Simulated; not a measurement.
BaZrO3, response to strain

Consider BaZrO3 in the cubic perovskite structure (space group Pm-3m, No. 221; a = 4.181 Å). Axes: x, y, z lie along the cube axes.

Strains are applied to the cell and any free atomic positions relax.

Method: PBEsol, scalar-relativistic without spin-orbit coupling.

Notes on the quantities. energy relative to the base: free energy F.

| uniaxial strain ε_zz (%) | energy relative to the base (meV/atom) |
|---|---|
| -3 | 14.8 |
| -2.4 | ? |
| -1.8 | 5.0 |
| -1.2 | 2.2 |
| -0.6 | 0.5 |
| 0 | 0.0 |

Question: Fit ΔE = Aε² + Bε³ (ε in %) to the rows shown and predict the withheld row.

Answer: Least squares on the printed values gives A = 1.41 and B = -0.079 meV/atom (largest residual 0.0 meV/atom); this predicts 9.2 meV/atom, and the run gives 9.2 meV/atom, in agreement.

No phonon test of stability was made.
